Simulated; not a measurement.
**YN: response to strain**

Base system: YN in the rock salt structure (space group Fm-3m, No. 225; a = 4.8562 Å). Axes: x, y, z lie along the cube axes.

Strains are applied to the cell and any free atomic positions relax; under biaxial strain the out-of-plane vector relaxes too.

All numbers come from PBEsol, spin-orbit coupling left out.

Notes on the quantities. energy relative to the base: free energy F.

```json
[
 {"case": "base", "energy relative to the base": "0 meV/atom", "space group": "Fm-3m (No. 225)", "volume per atom": "14.31 Å³"},
 {"case": "biaxial strain −3.46 %, plane normal [110], relaxed out of plane", "energy relative to the base": "+44 meV/atom", "space group": "Immm (No. 71)", "volume per atom": "13.60 Å³"},
 {"case": "isotropic strain +4.92 %", "energy relative to the base": "+143 meV/atom", "space group": "Fm-3m (No. 225)", "volume per atom": "16.53 Å³"},
 {"case": "uniaxial strain ε_xx = −2.13 %", "energy relative to the base": "+7.7 meV/atom", "space group": "I4/mmm (No. 139)", "volume per atom": "14.01 Å³"},
 {"case": "uniaxial strain ε_yy = −5.35 %", "energy relative to the base": "+55 meV/atom", "space group": "I4/mmm (No. 139)", "volume per atom": "13.55 Å³"}
]
```

The mesh was chosen for an insulator and is coarse for the gapless case. No phonon test of stability was made. The base started in P3_121 and relaxed to Fm-3m at this level. The final runs are not spin-polarised.
